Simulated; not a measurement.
For GaN (model structure, started from the GeS type, Fm-3m, No. 225, 8 atoms in the cell; like a known high-pressure phase), PBE-D3(BJ) (plane waves, PAW) gives:

| Property | Result |
|---|---|
| lattice constant a | 4.234 Å |
| cohesive energy | 4.22 eV/atom |

**Question.** What does r²SCAN+rVV10 (plane waves, PAW) give for the same quantities?

**Answer.** 
- lattice constant a: 4.208 Å (decreases by 0.6 %)
- cohesive energy: 4.18 eV/atom (decreases by 0.04 eV/atom)

Changes are worked out from the printed values.

Unless a cell is named, each level is at its own relaxed cell (PBE-D3(BJ) 9.49, r²SCAN+rVV10 9.32 Å³/atom).

The program's density-functional and Hartree–Fock values are scalar-relativistic unless marked +SOC, with PAW data made under PBE.

A model structure was made by putting elements into a prototype or built by hand; it is no filed structure, need not be a known phase, and can be a saddle point held by its symmetry.
